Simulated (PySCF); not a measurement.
Short convergence ladders for Mg (P-3m1, 2 atoms in the cell)

```yaml
crystal:
  lattice:
    - [1.60018, -2.77160, 0.00000]
    - [1.60018, 2.77160, 0.00000]
    - [0.00000, 0.00000, 5.19437]
  atoms:
    - { symbol: Mg, position: [0.33333, 0.66667, 0.25963] }
    - { symbol: Mg, position: [0.66667, 0.33333, 0.75000] }
```

Base method: PySCF with LDA, Gaussian basis gth-dzvp, GTH pseudopotentials gth-pade, FFT density fitting with multigrid.

Base settings: cell.basis = gth-dzvp; cell.pseudo = gth-pade; cell.ke_cutoff = 350 Ha; make_kpts mesh = 2 2 1; mf.xc = LDA,PW; smearing.sigma = 0.00367493 Ha; smearing.method = fermi; cell.precision = 1e-06; solver class = KRKS; density fitting = multigrid_numint.

**The setting basis**

Level: DFT LDA, Gaussian basis gth-tzv2p, GTH pseudopotentials gth-pade, FFT density fitting with multigrid.

Moved along: cell.basis.

The second cell is the first with its lattice scaled by 0.98.

The mesh stays at the base's, so the ladder's end is converged at best in this setting alone.

The sets are ordered by size and need not be nested. TZVP-MOLOPT-SR-GTH and TZV2P-MOLOPT-SR-GTH are made for Mg with only its 3s electrons in the valence, while the pseudopotential here also keeps 2s and 2p: their huge offsets show this mismatch of basis and pseudopotential, not the convergence with basis size.

Only quantities that move along the ladder and can be compared are tabulated.

```csv
basis (functions),free energy less the last step's (meV/atom),energy of the compressed cell less the first (meV/atom)
gth-szv (10),2413.48,66.98
gth-szv-molopt-sr (10),3596.88,197.06
TZVP-MOLOPT-SR-GTH (12),654752.83,-4330.04
TZV2P-MOLOPT-SR-GTH (18),636923.90,-2167.18
gth-dzv (18),257.81,-13.75
gth-dzvp-molopt-sr (18),133.32,-5.40
gth-dzvp (28),218.40,-14.90
gth-tzvp (36),6.37,-7.37
gth-tzv2p (46),0.00,-8.15
```

Coarsest basis (functions) that holds the energy of the compressed cell less the first within 2 meV/atom of the last step, with all finer ones: gth-tzvp (36); the step before is off by 6.7 meV/atom.

Coarsest basis (functions) that holds the free energy within 5 meV/atom: not settled: the last two steps still differ by 6.4 meV/atom, over half the tolerance, so the ladder does not show it.

**The setting precision**

The mesh stays at the base's, so the ladder's end is converged at best in this setting alone.

Only quantities that move along the ladder and can be compared are tabulated.

```tsv
cell.precision	free energy less the last step's (meV/atom)
0.001	-10693.72
0.0001	0.01
1e-05	0.00
1e-06	0.00
1e-07	0.00
1e-08	0.00
1e-10	0.00
1e-12	0.00
```

Coarsest cell.precision that holds the free energy within 5 meV/atom of the last step, with all finer ones: 0.0001; the step before is off by 11000 meV/atom.

On the base run: the starting cell has typed, rounded lattice constants, without a prior relaxation at this level. Its lattice was rescaled by up to half a per cent. One atom was moved a little off its site on purpose. Values carry the incompleteness of an atom-centred basis. The mesh is very coarse (it stands for a supercell whose shortest vector is 5 Å): a converged loop gives no converged values here.
